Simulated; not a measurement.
Base system: BeSe in the zinc blende structure (space group F-43m, No. 216; a = 5.178 Å). Axes: x, y, z lie along the cube axes.

Calculations: DFT with PBE, PAW potentials and a 420 eV plane-wave cutoff, no spin-orbit coupling.

Perturbation: biaxial strain −1.67 %, plane normal [111], relaxed out of plane (Cartesian); in-plane vectors clamped, the third vector and the atoms free.

Question: What happens to the out-of-plane strain?

Answer: The out-of-plane strain amounts to +0.65 %.

Stability against distortions was not tested.
